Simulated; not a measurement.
Relaxation of the outer planes of the (001) surface of rutile GeO2 in its 1x1 cell (cut with top plane Ge + 2 O, bottom plane Ge + 2 O), outermost plane spacing 1.45 Å in the ideal cut.

These are PBE (plane waves to 420 eV, PAW) values and carry that method's errors.

Set-up: 27 atoms, Ge9O18, 11.6 Å thick at the start; mesh 6x6x1; 0.025 eV smearing; dipole correction on; all atoms relaxed; symmetry of the start imposed; no spin, no spin-orbit, no U.

```csv
plane,atoms,bulk spacing to the next (Å),relaxed spacing (Å),change (%),rumpling (Å)
1,2 O + Ge,1.453,(withheld),(withheld),(withheld)
2,2 O + Ge,1.453,1.477,1.7,0.22 (Ge outermost)
```

**Question.** Complete the blanks.

**Answer.** 
- 1, relaxed spacing (Å): 1.479
- 1, change (%): 1.8
- 1, rumpling (Å): 0.38 (O outermost)
